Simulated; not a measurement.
A run: a hypothetical InSe crystal of two-atom In–Se sheets (half of a beta-GaS type layer; one sheet a cell, next sheet shifted by a/√3 one way, start R3m); plane-wave PAW DFT at the PBEsol-D3(BJ) level (420 eV), without spin-orbit coupling, earlier PAW set.

Input:

Input:
```yaml
crystal:
  lattice:
    - [1.9933929358, 1.1508859481, 4.2173844782]
    - [-1.9933929358, 1.1508859481, 4.2173844782]
    - [0, -2.3017718962, 4.2173844782]
  atoms:
    - { symbol: Se, position: [0.6624369994, 0.6624369994, 0.6624369994] }
    - { symbol: In, position: [0.4424858659, 0.4424858659, 0.4424858659] }
basis: { ecutwfc: 420, ecutrho_ratio: 4, xc_grid: 2, fft_grid_basis: typed }
kpoints: { mp_grid: { grid: [14, 14, 14] } }
hamiltonian:
  xc: pbesol
  dispersion: d3bj
  pseudopotentials: { paw: { folder: ./paw }, kind: paw }
scf: { occupations: { method: fermi_dirac, width: 0.05 }, convergence: { dr2_threshold: 0.0000000002 } }
output: { forces: true, stress: true }
checkpoint: { write: state.ck, write_every: 1000 }
```

Output (explanatory and most iteration lines left out):

```
Pseudopotential: Se, paw, valence charge 16
Pseudopotential: In, paw, valence charge 13
Crystal: 2 atoms, lattice volume = 58.052 Å³
Basis set: ecut = 420 eV, 1155 PW (Γ), exchange–correlation on 72×72×72 points (8 copies of the dense FFT grid, shifted against one another)
Bands: 19, of which v1, the nominal top of the filled ones, is band 15 counted from 1 (14 counted from 0)
Symmetry: 6 space group operations
Space group: R3m (ITA 160), of the structure as read, at distance tolerance 3.9e-5 Å
k-points: 288 of 2744 (time reversal used)
Functional: x = pbesol(κ = 0.804, μ = 0.12345679012345678), c = pbesol(β = 0.046)
SCF iter   1: F=—  HF=-10951.098362 eV  |F-HF|=—  |Δ(HF+E_count)|=         —  Δρ=3.46e-2  dr2=8.80e-1  ethr=3.10e-3  ⟨swp⟩=6.0  Hψ=27451  notcnv=0
SCF iter   2: F=—  HF=-10950.817342 eV  |F-HF|=—  |Δ(HF+E_count)|=   2.81e-1  Δρ=1.60e-2  dr2=1.27e-1  ethr=3.03e-3  ⟨swp⟩=3.0  Hψ=12947  notcnv=0  defer=30
SCF 1 converged in 11 iterations: F = -10950.763639 eV  dr2 = 1.96e-11
SCF converged after 11 iterations
Free energy (F): -10950.763639 eV
Internal energy: -10950.753983 eV  (E = F + TS)
E sigma→0 (E₀):  -10950.758811 eV
Entropy (-TS):   -0.009655 eV (-4.828 meV/atom)
Fermi energy:    7.561994 eV
  E_disp       = -0.584958  (pairwise vdW)
--- Forces (eV/Å), atoms counted from 1 ---
  atom   1  Se     0.00000000     0.00000000     0.00006745
  atom   2  In    -0.00000000    -0.00000000    -0.00006658
--- Stress (GPa, compression-positive) ---
        0.000452      -0.000000      -0.000000
       -0.000000       0.000452      -0.000000
        0.000000      -0.000000       0.000111
  P = ⅓ Tr σ = 0.0003 GPa (0.003 kbar)
```

No phonon test of stability was made. The final runs are not spin-polarised. The cell was made from InSe in the beta-GaS type structure (space group P6_3/mmc, No. 194; layered, stacked along the Cartesian z axis) by this change: each four-atom Se–In–In–Se layer is cut between its In planes, and one two-atom half is stacked alone (one sheet a cell, next sheet shifted by a/√3 one way, start R3m; a/√3 is a third of the long diagonal of a hexagonal layer's cell, and shifts in brackets are in units of the in-plane vectors) and relaxed. This isn't a polytype of layered InSe: the In–In bonds are gone, and In–Se bonds of 2.78 Å join the sheets, so that each atom has four neighbours of the other element. The result is a metal.
